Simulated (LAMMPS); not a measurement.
MD from the crystal across the composition of HfO2 (fluorite) with a share x of Hf sites La and one O vacancy for every two La to balance the charge; enthalpies count from separated ions; all at 1200 K and zero pressure.

Computed with classical MD, Buckingham potential of Lewis and Catlow, J. Phys. C 18, 1149 (1985), first set, used with rigid ions (no shells), PPPM sums, short-range terms cut at 10 Å, modified for these runs by an r^-4 repulsive force inside the short-range force's maximum; code LAMMPS.

| x | volume | state | enthalpy | T (K) |
|---|---|---|---|---|
| 0.08 | 11.759 ± 0.001 Å³/atom | crystal by its cation lattice; slow or partial motion within 100 ps | -35.8377 ± 0.0007 eV/atom | 1200 |
| 0.16 | 12.2446 ± 0.0008 Å³/atom | crystal with O moved off the starting sites; no diffusion seen in 100 ps | -35.0294 ± 0.0006 eV/atom | 1200 |
| 0.3 | 13.154 ± 0.001 Å³/atom | crystal with O moved off the starting sites; no diffusion seen in 100 ps | -33.5365 ± 0.0001 eV/atom | 1200 |

Caution: the potential ionic pair potential lewis1985a is fitted to static crystal properties with a polarisable anion, which is rigid here.

Caution: the random arrangement on this lattice is imposed, and need not be a phase that exists in equilibrium.

Caution (rows 0.16; 0.3): a run this short can hold a crystal over, or a liquid under, the potential's own melting point, which these runs don't give.

States go by the mean squared displacement: a species diffuses where it passes 1.5 Å², still rises and gives D over 1e-6 cm²/s; a crystal has left its structure where atoms lie 0.35 Å off their sites on average or a cubic box changes its shape by 3 %, or the axial ratios of another lie 8 % off the starting cell's, which the potential's own relaxation can also do.

Errors shown are sampling errors alone.
